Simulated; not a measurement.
Consider C in the diamond structure (space group Fd-3m, No. 227; a = 3.572 Å). Axes: x, y, z lie along the cube axes.

Level of theory: PBE (PAW, no spin-orbit coupling), earlier PAW set.

A first run, uniaxial strain ε_xx = +1.50 %, gives secant values C11 ≈ 1000 GPa and C12 ≈ 110 GPa from its stress. A second run applies uniaxial stress, 5 GPa compression along x.

Question: What does linear elasticity predict for Young's modulus in the second run, and what does the run give?

Answer: Linear elasticity: (C11 − C12)(C11 + 2 C12)/(C11 + C12) = 980 GPa. The run gives 1000 GPa; any difference comes from nonlinear terms at these strains and numerical noise.

Stability under load was not tested beyond the relaxation.
